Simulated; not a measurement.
**Input and output of a self-consistent single point for TlCoBr3 (Pm-3m, 5 atoms in the cell) (unnamed code)**

Level of theory: PBE (plane waves, PAW; the unnamed code).

Input:

Unnamed-code input:
```yaml
# TlCoBr3
crystal:
  lattice:
    - [5.079812, 0.000000, 0.000000]
    - [0.000000, 5.079812, 0.000000]
    - [0.000000, 0.000000, 5.079812]
  atoms:
    - { symbol: Tl, position: [0.000000, 0.000000, 0.000000] }
    - { symbol: Co, position: [0.500000, 0.500000, 0.500000], spin: 3.0 }
    - { symbol: Br, position: [0.000000, 0.500000, 0.500000] }
    - { symbol: Br, position: [0.500000, 0.500000, 0.000000] }
    - { symbol: Br, position: [0.500000, 0.000000, 0.500000] }
basis:
  ecutwfc: 420.0
kpoints:
  mp_grid: { grid: [5, 5, 5], shift: [0.5, 0.5, 0.5] }
hamiltonian:
  xc: pbe
  pseudopotentials: { kind: paw }
magnetization:
  spin_polarized: true
scf:
  occupations: { method: gaussian, width: 0.272 }
output:
  forces: true
  eigenvalues: true
  stress: true
```

Output (repeated stretches shortened):

```
WARN dft: RAYON_NUM_THREADS=1 ignored (pool sized by the plan → 1); use --threads N
Pseudopotentials: kind: paw
Pseudopotential: Tl, paw, valence charge 13
Pseudopotential: Co, paw, valence charge 17
Pseudopotential: Br, paw, valence charge 7
Crystal: 5 atoms, lattice volume = 131.082 Å³
Basis set: ecut = 420 eV, 2553 PW (Γ), exchange–correlation on 72×72×72 points (8 copies of the dense FFT grid, shifted against one another)
Bands: 33, of which v1, the nominal top of the filled ones, is band 26 counted from 1 (25 counted from 0)
Symmetry: 48 space group operations
Space group: Pm-3m (ITA 221), of the structure as read, at distance tolerance 5.1e-5 Å
Magnetic group: BNS 221.92 (UNI 1594), of the structure as read, at distance tolerance 5.1e-5 Å
k-points: 10 of 125
Initial density: superposition of atomic densities (chi_scale 0.1, normalization cell, long waves kept (reshape's long-wave potential 0.02 eV rms))
Starting moments: Σ|m| = 3 μB on 1 of 5 sites
Initial wavefunctions: pseudopotential atomic-orbital guess
Eigensolver: davidson
Functional: x = pbe(κ = 0.804, μ = 0.2195149727645171), c = pbe(β = 0.06672455060314922)
SCF iter   1: F=—  HF=-24921.915741 eV  |F-HF|=—  |Δ(HF+E_count)|=         —  Δρ=1.03e-1 (↑1.97e-2 ↓1.03e-1)  dr2=1.34e1  dr2_m=3.38e0  M=1.626 μB ∫|m|=1.664 μB  β_m=0.30  ethr=3.10e-3  ⟨swp⟩=6.4  Hψ=2777  notcnv=0
Mixer restart at iter 1: flushing history
all-band conjugate gradients solve this SCF's bands
preconditioner: auto → Kerker (q_TF=auto, 2.331 Å⁻¹)
spin=Collinear: Kerker preconditioning applied to the charge; magnetization (m = ρ↑ − ρ↓) channel mixes plain (no charge-response kernel on spin).
SCF iter   2: F=—  HF=-24922.278203 eV  |F-HF|=—  |Δ(HF+E_count)|=   3.62e-1  Δρ=2.74e-2 (↑1.90e-2 ↓2.74e-2)  dr2=1.63e0  dr2_m=4.10e-1  M=2.229 μB ∫|m|=2.230 μB  β_m=0.35  ethr=3.10e-3  ⟨swp⟩=3.0  Hψ=1491  notcnv=0  defer=38
SCF iter   3: F=—  HF=-24922.070563 eV  |F-HF|=—  |Δ(HF+E_count)|=   2.08e-1  Δρ=1.70e-2 (↑1.08e-2 ↓1.70e-2)  dr2=6.97e-1  dr2_m=1.32e-1  M=2.280 μB ∫|m|=2.281 μB  β_m=0.52  ethr=3.10e-3  ⟨swp⟩=1.6  Hψ=844  notcnv=0  defer=38
SCF iter   4: F=—  HF=-24921.973443 eV  |F-HF|=—  |Δ(HF+E_count)|=   9.71e-2  Δρ=1.11e-2 (↑3.51e-3 ↓1.11e-2)  dr2=1.30e-1  dr2_m=2.89e-2  M=2.430 μB ∫|m|=2.434 μB  β_m=0.76  ethr=1.37e-3  ⟨swp⟩=2.0  Hψ=1164  notcnv=0  defer=40
SCF iter   5: F=—  HF=-24921.998363 eV  |F-HF|=—  |Δ(HF+E_count)|=   2.49e-2  Δρ=5.11e-3 (↑1.87e-3 ↓5.11e-3)  dr2=2.35e-2  dr2_m=1.34e-2  M=2.462 μB ∫|m|=2.466 μB  β_m=0.78  ethr=2.55e-4  ⟨swp⟩=2.0  Hψ=1349  notcnv=0  defer=39
SCF iter   6: F=—  HF=-24921.995208 eV  |F-HF|=—  |Δ(HF+E_count)|=   3.15e-3  Δρ=8.98e-4 (↑8.98e-4 ↓7.17e-4)  dr2=3.43e-3  dr2_m=4.40e-4  M=2.450 μB ∫|m|=2.454 μB  β_m=0.89  ethr=4.61e-5  ⟨swp⟩=2.0  Hψ=837  notcnv=0  defer=39
SCF iter   7: F=—  HF=-24921.994784 eV  |F-HF|=—  |Δ(HF+E_count)|=   4.24e-4  Δρ=8.34e-4 (↑2.24e-4 ↓8.34e-4)  dr2=7.89e-4  dr2_m=2.58e-4  M=2.437 μB ∫|m|=2.441 μB  β_m=0.95  ethr=6.73e-6  ⟨swp⟩=2.6  Hψ=1030  notcnv=0  defer=39
SCF iter   8: F=—  HF=-24921.994729 eV  |F-HF|=—  |Δ(HF+E_count)|=   5.53e-5  Δρ=2.62e-4 (↑2.62e-4 ↓1.23e-4)  dr2=7.23e-5  dr2_m=2.60e-5  M=2.438 μB ∫|m|=2.442 μB  β_m=0.97  ethr=1.55e-6  ⟨swp⟩=2.2  Hψ=1075  notcnv=0  defer=39
SCF iter   9: F=—  HF=-24921.994919 eV  |F-HF|=—  |Δ(HF+E_count)|=   1.90e-4  Δρ=4.39e-5 (↑4.39e-5 ↓4.18e-5)  dr2=3.76e-6  dr2_m=7.08e-7  M=2.437 μB ∫|m|=2.441 μB  β_m=0.93  ethr=1.42e-7  ⟨swp⟩=2.0  Hψ=1088  notcnv=0  defer=39
SCF iter  10: F=—  HF=-24921.994920 eV  |F-HF|=—  |Δ(HF+E_count)|=   7.38e-7  Δρ=1.10e-5 (↑8.20e-6 ↓1.10e-5)  dr2=4.18e-7  dr2_m=7.09e-8  M=2.437 μB ∫|m|=2.441 μB  β_m=0.96  ethr=7.37e-9  ⟨swp⟩=2.1  Hψ=1105  notcnv=0  defer=39
SCF iter  11: F=—  HF=-24921.994920 eV  |F-HF|=—  |Δ(HF+E_count)|=   1.47e-7  Δρ=1.21e-5 (↑2.46e-6 ↓1.21e-5)  dr2=2.14e-7  dr2_m=3.70e-8  M=2.437 μB ∫|m|=2.441 μB  β_m=0.98  ethr=8.19e-10  ⟨swp⟩=2.4  Hψ=1169  notcnv=0  defer=39
SCF iter  12: F=—  HF=-24921.994920 eV  |F-HF|=—  |Δ(HF+E_count)|=   7.44e-9  Δρ=1.39e-6 (↑1.06e-6 ↓1.39e-6)  dr2=5.76e-9  dr2_m=1.07e-9  M=2.437 μB ∫|m|=2.441 μB  β_m=0.99  ethr=4.19e-10  ⟨swp⟩=2.0  Hψ=926  notcnv=0  defer=39
SCF iter  13: F=-24921.994920 eV  HF=-24921.994920 eV  |F-HF|=3.38e-9  |Δ(HF+E_count)|=   6.80e-9  Δρ=1.51e-6 (↑8.17e-7 ↓1.51e-6)  dr2=5.63e-9  dr2_m=1.73e-10  M=2.437 μB ∫|m|=2.441 μB  ethr=1.13e-11  ⟨swp⟩=8.4  Hψ=2779  notcnv=0
SCF 1 converged in 13 iterations: F = -24921.994920 eV  dr2 = 5.63e-9
SCF converged after 13 iterations
Magnetization: 2.4368 μB (26.7184 up, 24.2816 down)
Absolute magnetization: 2.4398 μB (∫|ρ↑−ρ↓|, with the PAW one-centre terms)
Spin contamination: 0.0319 ħ² per cell (⟨S²⟩ above its minimum at these occupations)
Per-site moments (μB) at R_I (Å): [(0.005897601122360568, 1.4816874238455295), (2.1256752841872038, 1.0477112250000002), (0.05923207619248976, 1.0477112250000002), (0.059232076192490185, 1.0477112250000002), (0.05923207619248988, 1.0477112250000002)]
Free energy (F): -24921.994920 eV
Harris-Foulkes:  -24921.994920 eV  (|F-HF|=3.38e-9)
Internal energy: -24921.816022 eV  (E = F + TS)
E sigma→0 (E₀):  -24921.905471 eV
Entropy (-TS):   -0.178897 eV (-35.779 meV/atom)
Fermi energy:    6.023984 eV
--- Per-component energies (eV) ---
  E_band       = -493.082381
  E_kinetic    = 1177.380259
  E_local      = -6320.453355  (includes V_loc(G=0)·N_el)
  E_nonlocal   = 995.107110
  E_hartree    = 2553.877737
  E_xc         = -1179.520295
  E_vxc        = -652.682875  (∫ρ·V_xc dr)
  E_paw        = -18422.254373  (= ΣΔE_a)
  E_vpaw       = -800.195084  (= ΣTr[D̂ρ^β])
  E_aug_tail   = 0.000114  (compensation charges beyond the density's cutoff)
  E_ewald      = -3725.953220
  E_smearing   = -0.178897  (= −TS)
  E_closure    = 0.000000  (closes the sum)
  Σ components = -24921.994920   (vs F -24921.994920, Δ=0.00e0)
--- Forces (eV/Å), atoms counted from 1 ---
  atom   1  Tl    -0.00000000     0.00000000     0.00000000
   [... zero for the other atoms too ...]
  max |Σ_I F_I| component: 1.12e-28 eV/Å
--- Stress (GPa, compression-positive) ---
        1.667470       0.000000       0.000000
        0.000000       1.667470      -0.000000
        0.000000       0.000000       1.667470
  P = ⅓ Tr σ = 1.6675 GPa (16.675 kbar)
  The stress holds the Pulay correction. Without it, at fixed plane waves, as pw.x and ABINIT print it: P = 1.6328 GPa
--- Band table (eV; the first three rows and the last of 20) ---
  k-point 0 ↑: bands = ["-90.1088", "-53.4044", "-53.4044", "-53.4044", "-9.1590", "-8.2289", "-8.2289", "-4.3611", "-4.3611", "-4.3598", "-4.3547", "-4.3547", "1.0420", "1.5952", "1.5952", "1.9267", "3.3662", "3.3662", "3.6190", "3.6190", "3.6724", [...]
  k-point 1 ↑: bands = ["-90.1088", "-53.4044", "-53.4044", "-53.4044", "-9.0074", "-8.3610", "-8.2205", "-4.3705", "-4.3656", "-4.3608", "-4.3596", "-4.3493", "0.7481", "1.4617", "1.7474", "1.7785", "2.9617", "3.2369", "3.4914", "3.5749", "3.9000", [...]
  k-point 2 ↑: bands = ["-90.1088", "-53.4044", "-53.4044", "-53.4044", "-8.8616", "-8.4953", "-8.2153", "-4.3735", "-4.3685", "-4.3674", "-4.3591", "-4.3460", "0.8208", "0.9420", "1.8608", "1.9559", "2.6735", "3.0412", "3.5524", "3.5787", "4.1145", [...]
  k-point 9 ↓: bands = ["-87.6384", "-50.9845", "-50.9845", "-50.9845", "-8.3920", "-8.3920", "-8.3920", "-4.3437", "-4.3437", "-4.3349", "-4.3349", "-4.3349", "-0.2353", "1.6675", "1.8756", "1.8756", "1.8756", "2.8162", "2.8162", "5.2405", [...]
```

The run converged in 13 iterations.

The starting cell was generated: these elements placed on a structure prototype, without a prior relaxation; it need not be a known phase or ordering of this composition. Spin-orbit coupling is off. With one magnetic atom in the cell only a parallel order is possible. The unnamed code's pressure includes its estimate of the finite-basis (Pulay) stress.
